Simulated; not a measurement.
Results of dielectric-dependent PBEsol hybrid (PAW) for BaTiNOF (model structure, Pmmm, No. 47, 5 atoms in the cell).

Run with plane-wave cutoff 460 eV, 6×6×6 k mesh, Fermi–Dirac smearing 0.01 eV, no spin polarisation, exact-exchange fraction 0.087 as found, scalar-relativistic PAW data made under PBE.

Cell (relaxed with PBEsol):

```yaml
crystal:
  lattice:
    - [3.97599, 0.00000, 0.00000]
    - [0.00000, 4.11264, 0.00000]
    - [0.00000, 0.00000, 4.02329]
  atoms:
    - { symbol: Ba, position: [0.50000, 0.50000, 0.50000] }
    - { symbol: Ti, position: [0.00000, 0.00000, 0.00000] }
    - { symbol: N, position: [0.50000, 0.00000, 0.00000] }
    - { symbol: F, position: [0.00000, 0.50000, 0.00000] }
    - { symbol: O, position: [0.00000, 0.00000, 0.50000] }
```

Predict the band gap.


* **band gap**: 0.71 eV (on the SCF k mesh)

Note: the relaxation could raise the start's symmetry but not lower it, so the cell can be a saddle point; cell and atoms aren't relaxed at this level (pressure -1.1 GPa).

Spin–orbit coupling is not included.

The computed numbers hold no vibrational or temperature effects.

A model structure was made by putting elements into a prototype or built by hand; it is no filed structure, need not be a known phase, and can be a saddle point held by its symmetry.
